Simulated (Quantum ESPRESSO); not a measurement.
A working Quantum ESPRESSO input for Mg6CoBi (Amm2, 8 atoms in the cell) (DFT, PBEsol, plane waves, SSSP 1.1.2 efficiency (PBE) pseudopotentials):

```fortran
&control
 calculation = 'scf'
 prefix = 'run'
 outdir = './tmp'
 pseudo_dir = './'
 tprnfor = .true.
 tstress = .true.
/
&system
 ibrav = 0
 nat = 8
 ntyp = 3
 ecutwfc = 50
 ecutrho = 400
 occupations = 'smearing'
 smearing = 'fd'
 degauss = 0.0073499
 nspin = 2
 starting_magnetization(2) = 0.176
 input_dft = 'pbesol'
/
&electrons
 conv_thr = 1.0d-10
 mixing_beta = 0.3
/
ATOMIC_SPECIES
Mg    24.3050  Mg.pbe-n-kjpaw_psl.0.3.0.UPF
Co    58.9332  Co_pbe_v1.2.uspp.F.UPF
Bi   208.9804  Bi_pbe_v1.uspp.F.UPF
ATOMIC_POSITIONS crystal
Mg    0.00000000    0.30603000    0.83715000
Mg    0.00000000    0.83715000    0.30603000
Mg    0.00000000    0.33244000    0.33244000
Mg    0.50000000    0.14295000    0.67591000
Mg    0.50000000    0.67591000    0.14295000
Mg    0.50000000    0.16978000    0.16978000
Co    0.00000000    0.86466000    0.86466000
Bi    0.50000000    0.67109000    0.67109000
K_POINTS automatic
5 4 4  0 0 0
CELL_PARAMETERS angstrom
   4.85010000     0.00000000     0.00000000
   0.00000000     3.14980000     5.53141500
   0.00000000    -3.14980000     5.53141500
```

The run converged in 31 iterations: free energy E − TS -9244.1757 eV; Fermi level (on the code's own zero) 6.40 eV; pressure -1.09 GPa; largest force (vector length) 0.066 eV/Å; size of the cell's spin moment 0.72 μB; site moments (μB, in the program's spheres or projections) Mg -0.01, Mg -0.01, Mg -0.02, Mg -0.02, Mg -0.02, Mg 0.00, Co 1.04, Bi -0.02. Each of these slips is then made, one at a time:

(1)
```diff
- conv_thr = 1.0d-10
+ conv_thr = 1.0d-3
```

(2)
```diff
- degauss = 0.0073499
+ degauss = 0.2
```

(3)
```diff
- ecutwfc = 50
+ ecutwfc = 50.0
-Bi    0.50000000    0.67109000    0.67109000
+Bi    0,50000000    0,67109000    0,67109000
```

**Question.** Predict the outcome of each change.

**Answer.** 
(1) A convergence threshold that is too loose. The run converged in 15 iterations without an error; against the sound input the free energy goes up by 1.6 meV/atom, the pressure goes from -1.09 to 7.53 GPa, the largest force goes from 0.066 to 0.101 eV/Å and the size of the net moment moves little (0.09 to 0.07 μB/atom). The full log also holds: “SCF correction compared to forces is large: reduce conv_thr to get better values”.

(2) A smearing width that is far too large. The run converged in 34 iterations without an error; against the sound input the free energy goes down by 4.06 eV/atom, the pressure goes from -1.09 to 8.71 GPa, the largest force goes from 0.066 to 0.415 eV/Å and the size of the net moment goes from 0.09 to 0.00 μB/atom. The full log also holds: “c_bands:  2 eigenvalues not converged”.

(3) Decimal commas. The program stopped before any SCF iteration.
```
Error in routine card_atomic_positions (1):
Error while parsing atomic position card.
```

The starting cell comes from a database of computed structures (which also holds hypothetical and non-ambient phases and stackings), without a prior relaxation at this level. Spin-orbit coupling is off. With one magnetic atom in the cell only a parallel order is possible.

Left out of this page: 4 runs of the series outside the window shown, repeating another row's setting, or not comparable.
